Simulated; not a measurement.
Structures of equal composition on the (111) surface of silicon (Si plane on top): (√3x√3)R30° B adatom at H3; (√3x√3)R30° B adatom at T4. The slabs share one bottom face, and each structure is named by its start. These are constructed structures in small cells; real faces may alloy, dewet or reconstruct in larger ones, and not all known structures of the face are among them. Slabs of about 13 Å, Fermi-Dirac smearing of 0.025 eV. Bottom of the slabs: H caps. Relaxed from the named starts with such symmetry as they have, on meshes of like density; energies extrapolated to zero smearing; spin only where a row says so; no spin-orbit coupling, no U. Brackets mark spin-polarised runs, whose order is one that fits the cell. Where a second, spin-polarised start was run, the lower counts.

The numbers are results of r2SCAN, at the PBE geometry (plane waves to 500 eV, PAW), not measurements.

**Question.** Rank these by energy per 1x1 cell (lowest first), as r2SCAN, at the PBE geometry gives it.

**Answer.** (√3x√3)R30° B adatom at T4 (0.000 eV (3 B–Si bonds formed)), (√3x√3)R30° B adatom at H3 (0.518 eV, no gap on the mesh)
